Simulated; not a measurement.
Starting geometry of a relaxation of a model of amorphous In$_{9}$Ga$_{9}$Zn$_{9}$O$_{38}$Si, as a machine-learned potential (CHGNet) left it. It is a model cell: composition and starting density were chosen by hand, and all elements were melted together.

```xyz
66
Lattice="9.4298 0.0000 0.0000 0.0000 9.4298 0.0000 0.0000 0.0000 9.4298" Properties=species:S:1:pos:R:3 pbc="T T T"
In     5.3565     8.0258     4.3194
In     2.6176     5.1635     8.8678
In     5.4199     6.0434     1.1057
In     3.0403     8.6462     0.5347
In     1.7010     2.1526     6.6219
In     8.4549     1.3657     8.2785
In     9.4190     5.9181     5.9474
In     4.4110     2.2297     2.4814
In     5.2411     3.1504     8.8017
Ga     1.8277     4.1609     3.9889
Ga     2.6921     0.0467     4.1129
Ga     7.8521     1.9117     2.1093
Ga     6.2961     5.4105     7.1361
Ga     1.5907     2.3033     1.0852
Ga     4.4616     0.1407     7.0492
Ga     8.5914     4.2971     0.7266
Ga     0.2102     8.7832     1.7614
Ga     8.9568     9.4085     4.8889
Zn     2.3680     6.7888     2.9169
Zn     3.3507     6.2755     5.9797
Zn     8.4695     3.1864     4.6358
Zn     8.3889     7.1757     8.9506
Zn     5.8162     4.9070     4.2799
Zn     6.4596     1.5600     5.2966
Zn     1.2792     8.3939     7.5378
Zn     8.2472     6.2296     3.0949
Zn     4.2794     3.2692     5.8718
O      1.9705     8.7323     2.4293
O      2.2468     2.8295     2.8018
O      9.4236     1.1932     1.2765
O      8.0230     5.8361     7.6110
O      3.4239     4.6609     4.7711
O      6.0071     3.5423     6.8528
O      0.6857     7.9050     0.1680
O      7.9477     1.3102     3.8606
O      1.7856     6.1696     7.1695
O      9.2857     8.0688     6.1871
O      0.9090     5.7605     3.6612
O      5.3864     0.9561     8.5003
O      0.9830     3.9298     0.3141
O      4.3876     0.3477     3.4463
O      3.1472     6.4134     1.1042
O      5.9093     9.1926     5.9470
O      3.5757     1.3891     5.9896
O      8.2826     1.5220     6.2422
O      5.1761     8.2362     0.7403
O      8.4168     3.6162     2.4663
O      7.8460     5.1202     4.7546
O      1.2312     0.7981     4.8837
O      3.2039     7.6810     4.5820
O      5.5587     2.9518     4.1868
O      5.0130     5.5236     8.5474
O      8.6707     8.2277     3.2354
O      5.9698     6.4807     3.0728
O      4.9476     3.8885     1.2987
O      1.0622     0.9616     8.1638
O      7.7909     5.9603     1.0420
O      0.7759     3.7183     5.5220
O      5.3667     6.2985     5.8080
O      3.1936     3.4233     7.8085
O      3.1713     1.3764     0.7822
O      6.2740     1.1366     1.5245
O      7.5395     9.0132     9.1295
O      7.5631     2.9765     9.2929
O      3.2680     8.4341     7.8459
Si     6.0861     0.0667     0.2924
```

The numbers are results of PBE, scalar-relativistic without spin-orbit coupling (plane waves to 420 eV, PAW), not measurements. Sampling: the zone centre alone; Fermi-Dirac width 0.02 eV; no spin polarisation. The cell may change its shape at fixed volume.

Cut-offs for bonds: In-In 3.12 Å, In-Ga 2.90 Å, In-Zn 2.90 Å, In-O 2.78 Å, In-Si 2.78 Å, Ga-Ga 2.68 Å, Ga-Zn 2.68 Å, Ga-O 2.20 Å, Ga-Si 2.56 Å, Zn-Zn 2.68 Å, Zn-O 2.44 Å, Zn-Si 2.56 Å, O-O 1.58 Å, O-Si 2.12 Å, Si-Si 2.60 Å. Two cations that share two anions don't count as bonded, nor two that share one unless they lie closer than In-In 3.04 Å, In-Ga 2.82 Å, In-Zn 2.82 Å, In-Si 2.71 Å, Ga-Ga 2.61 Å, Ga-Zn 2.61 Å, Ga-Si 2.49 Å, Zn-Zn 2.61 Å, Zn-Si 2.49 Å, Si-Si 2.38 Å.

Question: What does the relaxation do?

Answer: The energy falls by 9 meV/atom in 12 steps, and the largest force component goes from 0.32 to 0.012 eV/Å. The calculation finished and met its thresholds. Stress components of up to 1.4 GPa stay. Mean coordination at one set of cut-offs (metal atoms count anions alone where O, N, F or Cl are present): In 5.56 to 5.44, Ga 4.11 to 4.11, Zn 4.44 to 4.44, O 3.45 to 3.42, Si 4.00 to 4.00.

Question: Which 12 atoms move most, and how (Å, apart from the cell's own change and a common shift)?

Answer: 
```tsv
atom	dx	dy	dz
O52	0.27	-0.04	0.02
In2	-0.22	-0.01	0.09
Zn24	0.06	0.16	0.11
O31	0.09	-0.13	0.01
Zn20	0.00	0.08	0.12
O32	-0.10	0.05	0.07
Zn21	0.05	0.05	-0.10
O34	0.01	-0.10	-0.05
O43	-0.02	0.11	0.00
In6	0.00	-0.11	0.01
O33	-0.02	-0.09	-0.04
O38	-0.01	0.01	-0.10
```
